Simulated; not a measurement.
The starting structures come from a database of crystals and need not be the phases stable at ambient conditions.

By PBEsol, the system below comes out a metal.

Consider the following.

```xyz
1
Lattice="2.9056 0.0000 0.0000 -1.4528 2.5163 0.0000 1.4528 0.8388 2.3724" Properties=species:S:1:pos:R:3 pbc="T T T"
Ti     0.0000     0.0000     0.0000
```

Space group of this cell: Fm-3m, fcc (Cu type). The cell is taken as given; by PBEsol its mean pressure is -4.2 GPa.

Method: PBEsol (plane waves, PAW).

The current runs along the normal of the first two printed vectors; no spin-orbit coupling. Scaled by the factor s: both lengths across the current (ions clamped). The meshes follow the cell: 28×28×28 and 42×42 across at s = 0.98, 28×28×28 and 36×36 across at s = 1.00, 28×28×28 and 36×36 across at s = 1.02.

```tsv
s	mean pressure (GPa)	ballistic conductance per area (both spins) (× 10¹⁵ S/m²)
0.98	0.2	?
1.00	-4.2	1.43
1.02	-7.8	1.32
```

Question: Take the slope of the ballistic conductance per area (both spins) against ln s from the two given rows, extrapolate to s = 0.98, and say what the run there gives.

Answer: Slope = (1.32 − 1.43) / ln 1.02 = -5.55 × 10¹⁵ S/m². The line gives 1.43 + (-5.55) × ln 0.98 = 1.54 × 10¹⁵ S/m². The run gives 1.48 × 10¹⁵ S/m², somewhat under the line: the conductance still rises on compression, but by less than the line predicts. The rows' rounding is too coarse to put a precise figure on the difference.
